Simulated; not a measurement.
We consider NdSi (Pnma, No. 62; cell taken from a computed entry), described by r²SCAN-D4 (plane waves, PAW).

Run with plane-wave cutoff 500 eV, 6×10×8 k mesh (along the axes of the cell as run), Fermi–Dirac smearing 0.05 eV, spin-polarised start, scalar-relativistic PAW data made under PBE.

Computed at the level's own relaxed cell.

Q: What does this level give for the equilibrium volume per atom?

A: 
- equilibrium volume per atom: 24.15 Å³/atom

Note: ferromagnetic order was assumed, not searched for or taken from measurement; a lower free energy was seen during the run, so the electronic state may not be the lowest; the relaxation could not lower the start's symmetry, so the cell can be a saddle point above a distorted one; the 4f shell is treated without U or exact exchange, so its levels and filling can be wrong.

Spin–orbit coupling is not included.

Computed values are for the static lattice.

The result took around 80 core-minutes (rough).
